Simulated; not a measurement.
The parent structure is MgAl$_{2}$C$_{2}$ (space group P-3m1, No. 164; a = 3.3911 Å, c = 5.8251 Å; a cell from a computed database, its experimental status unchecked).

(Cell as relaxed with PBE.)

Levels (PAW): PBE (420 eV, no SOC); PBEsol (420 eV, no SOC).

Each level relaxes its own structure.

```
base                      PBE    PBEsol
-------------------  --------  --------
volume per atom      11.60 Å³  11.39 Å³
lattice parameter a   3.391 Å   3.375 Å
band gap              1.72 eV   1.66 eV
```

It is then changed as follows: cell and atoms relaxed at a pressure of 50 GPa.

| quantity | PBE | PBEsol |
|---|---|---|
| shortest interatomic distance | 1.897 Å | … |
| c/a ratio | 1.633 | … |

**Question.** Predict the PBEsol column.

**Answer.** 
- shortest interatomic distance, PBEsol: 1.892 Å
- c/a ratio, PBEsol: 1.627

PBE's shortest interatomic distance lies 0.0056 Å above PBEsol's (0.3 %); PBE's c/a ratio lies 0.006 above PBEsol's. Neither level is exact; PBEsol is the comparison here, not a measurement.

Load acts through the strain it causes; cell and atoms are relaxed under it. Whether these cells are dynamically stable was not tested. No other phases were tried under pressure.
